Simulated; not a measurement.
The parent structure is BN (space group Fmm2, No. 42; a = 2.501 Å, b = 6.586 Å, c = 4.325 Å; a cell from a computed database, its experimental status unchecked; layered, stacked along the Cartesian y axis).

Computed with r2SCAN+rVV10, without spin-orbit coupling, earlier PAW set.

For the base:

```
Item          Value
-------  ----------
Density  2.31 g/cm³
```

Perturbation: O takes the place of N on all its sites, then cell and atoms are relaxed.

Tabulated Pauling electronegativity and covalent radius: N 3.04, 0.71 Å; O 3.44, 0.66 Å.

**Question.** What happens to the density?

**Answer.** The density grows by 0.03 g/cm³ (2.31 g/cm³ → 2.34 g/cm³).

The substituted crystal, BO, is hypothetical. It was computed as a ferromagnetic metal (0.92 μB per formula unit), and other magnetic orders were not ruled out. No phonon test of stability was made.
